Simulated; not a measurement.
Take an 8-atom supercell (2 × 2 × 2 primitive cells) of Rh in the fcc (Cu type) structure (space group Fm-3m, No. 225; a = 3.830 Å) at its relaxed geometry as the base.

The values are results of plane-wave PAW DFT at the PBE level (unnamed code 420 eV), no spin-orbit coupling, not measurements.

Before the change:

* **Pressure**: 0.1 GPa

It is then changed as follows: one Rh atom is replaced by Ge, atoms relaxed at fixed cell, starting from a slightly rattled geometry.

### Question
How does this affect the largest displacement of a host atom from its site in the perfect cell?

### Answer
The largest displacement of a host atom from its site in the perfect cell comes out as 0.00 Å. The rattled atoms were free to distort, but went back to the symmetric arrangement. In this 8-atom cell every atom then sits on a site with no free coordinate, so at fixed cell the neighbours of Ge can't relax inwards or outwards without breaking the symmetry. It doesn't show that Ge leaves the lattice around it undistorted in a larger cell.

### Question
Predict the new pressure.

### Answer
The pressure grows by 0.7 GPa (0.1 GPa → 0.8 GPa).

The cell is small, so the values are those of an ordered compound at a high defect concentration; dilute-limit values will differ. The final runs are not spin-polarised. An odd electron count without spin: Rh7Ge. The defect cell is not spin-polarised.
